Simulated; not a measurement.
# In₂O₃ (model structure, from the Nb2Se3 type, P3m1, No. 156): band gap by level of theory

No measured value is used here.

```json
[
 {"level (code)": "LDA", "value (eV)": "(withheld)"},
 {"level (code)": "PBEsol+SOC", "value (eV)": "0.21 (indirect)"},
 {"level (code)": "r²SCAN+SOC", "value (eV)": "0.60 (indirect)"},
 {"level (code)": "HSE06", "value (eV)": "1.40"}
]
```

**Question.** Fill in the missing entries.

**Answer.** 
- LDA, value (eV): 0.16

Computed values are for a static lattice. Levels without +SOC have no spin–orbit coupling; where heavier elements are present it shifts gaps, mostly down, and can invert bands.  LDA, PBEsol+SOC, r²SCAN+SOC, HSE06: the gap is read on the k mesh or supercell of the run alone and can be too large. HSE06 was run on a coarser k mesh (9×9×4) than the other levels (18×18×8). Values are at the PBE-D3(BJ) cell. Cutoffs and k meshes differ between the levels. The program's density-functional and Hartree–Fock values are scalar-relativistic unless marked +SOC, with PAW data made under PBE.

A model structure was made by putting elements into a prototype or built by hand; it is no filed structure, need not be a known phase, and can be a saddle point held by its symmetry.
